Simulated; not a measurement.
A 63-atom cell of Mo vacancy in Mo3Si (Pm-3n), charge 0, off equilibrium (a step of a relaxation). Calculation: PBE, PAW (plane waves to 420 eV). 4×4×4 shifted k-points, no spin polarisation. The relaxation began from host sites. No random moves were made, so the site's symmetry is held.

```
63
Lattice="9.812 0.000 0.000 0.000 9.812 0.000 0.000 0.000 9.812" Properties=species:S:1:pos:R:3 pbc="T T T"
Si     0.000     0.065     0.066
Si     2.388     2.453     2.387
Mo     0.000     2.453     3.512
Mo     1.220     0.003     2.497
Mo     2.450     1.233    -0.044
Mo     2.450     3.673    -0.044
Mo     3.680     0.007     2.455
Si     0.000     0.025     4.923
Si     2.428     2.453     7.343
Mo     0.000     2.453     6.133
Mo     0.000     2.453     8.753
Mo     1.229     0.006     7.388
Mo     2.447     1.224     4.877
Mo     2.447     3.682     4.877
Mo     3.679     0.002     7.361
Si     0.000     4.841     0.066
Si     2.449     7.359     2.448
Mo     0.000     7.359     1.245
Mo     0.000     7.359     3.691
Mo     1.220     4.903     2.497
Mo     2.446     6.133    -0.002
Mo     2.446     8.585    -0.002
Mo     3.680     4.899     2.455
Si     0.000     4.881     4.923
Si     2.454     7.359     7.358
Mo     0.000     7.359     6.143
Mo     0.000     7.359     8.598
Mo     1.229     4.901     7.388
Mo     2.451     6.133     4.904
Mo     2.451     8.586     4.904
Mo     3.679     4.904     7.361
Si     4.906     0.004     0.005
Si     7.425     2.453     2.387
Mo     4.906     2.453     1.208
Mo     4.906     2.453     3.667
Mo     6.132     0.007     2.455
Mo     7.362     1.233    -0.044
Mo     7.362     3.673    -0.044
Mo     8.592     0.003     2.497
Si     4.906    -0.001     4.907
Si     7.385     2.453     7.343
Mo     4.906     2.453     6.122
Mo     4.906     2.453     8.574
Mo     6.133     0.002     7.361
Mo     7.365     1.224     4.877
Mo     7.365     3.682     4.877
Mo     8.583     0.006     7.388
Si     4.906     4.902     0.005
Si     7.363     7.359     2.448
Mo     4.906     7.359     1.226
Mo     4.906     7.359     3.679
Mo     6.132     4.899     2.455
Mo     7.366     6.133    -0.002
Mo     7.366     8.585    -0.002
Mo     8.592     4.903     2.497
Si     4.906     4.907     4.907
Si     7.359     7.359     7.358
Mo     4.906     7.359     6.133
Mo     4.906     7.359     8.586
Mo     6.133     4.904     7.361
Mo     7.361     6.133     4.904
Mo     7.361     8.586     4.904
Mo     8.583     4.901     7.388
```

Problem. Which atoms (counted from 1) feel the largest forces, and how much energy is released by the end of this relaxation?

Solution. 
| atom | Fx | Fy | Fz | size (eV/Å) |
|---|---|---|---|---|
| Mo4 | 0.03 | -0.01 | -0.36 | 0.36 |
| Mo5 | 0.01 | -0.03 | 0.36 | 0.36 |
| Mo6 | 0.01 | 0.03 | 0.36 | 0.36 |
| Mo20 | 0.03 | 0.01 | -0.36 | 0.36 |
| Mo55 | -0.03 | 0.01 | -0.36 | 0.36 |
| Mo37 | -0.01 | -0.03 | 0.36 | 0.36 |
| Mo39 | -0.03 | -0.01 | -0.36 | 0.36 |
| Mo38 | -0.01 | 0.03 | 0.36 | 0.36 |
Relaxation lowers the energy by 0.078 eV.
